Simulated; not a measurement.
wurtzite ZnS (P6_3mc), uniaxial stress along c: does the functional matter?

ZnS is modelled in the hexagonal space group P6₃mc (No. 186), the wurtzite structure, Pearson symbol hP4. Lattice parameters: a = b = 3.782 Å, c = 6.208 Å, α = β = 90.00°, γ = 120.00°. Zn on 2b is coordinated by 4 S at 2.319–2.323 Å (tetrahedral). S on 2b is coordinated by 4 Zn at 2.319–2.323 Å (tetrahedral). (Neighbours: up to the widest gap in distance over summed covalent radii, below 1.35, at either atom; cation-cation and far metal-metal contacts left out.)

One set of cells (cell and atoms relaxed with PBEsol, then loaded; compression positive), bands by the program at 2 levels. SOC is spin-orbit coupling.

```
Level       gap at -4.00 GPa (eV)  gap unloaded (eV)  gap at 4.00 GPa (eV)
----------  ---------------------  -----------------  --------------------
PBE+SOC                     2.053              2.275                 2.356
r2SCAN+SOC                  2.609              2.848                 2.934
```

Problem. Do the levels agree better on the gap or on its shift under load?

Solution. Changes against zero load: PBE+SOC -0.222 and 0.081 eV; r2SCAN+SOC -0.239 and 0.086 eV. The unloaded gaps spread over 0.573 eV and the shifts over 0.017 eV, so the levels agree better on the shift. Adding the shifts of PBE+SOC to the unloaded gap of r2SCAN+SOC gives 2.626 and 2.929 eV, against 2.609 and 2.934 eV computed.

 Gaps are resolved to about 0.01 eV; the mean electron masses of the levels agree within half at each load. Every relaxation keeps the wurtzite phase, so a transition, a distortion that breaks the symmetry or fracture can't show.

ZnS (P6_3mc) is not the form stable at room temperature and pressure; it is a metastable, high-pressure, high- or low-temperature or hypothetical form.
